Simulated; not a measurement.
Base system: SiO2 (space group P4_2/nmc, No. 137).

```yaml
crystal:
  lattice:
    - [2.82109, 0.00000, 0.00000]
    - [0.00000, 2.82109, 0.00000]
    - [0.00000, 0.00000, 8.60327]
  atoms:
    - { symbol: Si, position: [0.00000, 0.00000, 0.00000] }
    - { symbol: Si, position: [0.50000, 0.50000, 0.50000] }
    - { symbol: O, position: [0.00000, 0.50000, 0.09925] }
    - { symbol: O, position: [0.00000, 0.50000, 0.59925] }
    - { symbol: O, position: [0.50000, 0.00000, 0.40075] }
    - { symbol: O, position: [0.50000, 0.00000, 0.90075] }
```

Levels (PAW): PBEsol (420 eV, no SOC); HSE06 (420 eV, no spin-orbit coupling).

Its gap is 5.03 eV with PBEsol and 7.04 eV with HSE06.

One thing is altered: an isotropic linear strain of +3.03 %, atoms relaxed at fixed cell.

With PBEsol the gap becomes 4.47 eV.

### Question
If the HSE06 correction stayed the same, what would the HSE06 gap be, and what does the HSE06 run give?

### Answer
A rigid correction of +2.01 eV gives 6.48 eV. The HSE06 run gives 6.44 eV, so the correction itself changes by -0.04 eV.

Single-point levels were not relaxed again; they use the geometry named. The hybrid gap comes from the SCF mesh plus the semilocal run's edge points and a few special points and is an upper bound. Relaxations can't break the symmetry they start with, and stability was not tested. The base is a generated model structure; SiO2 need not exist in this form.
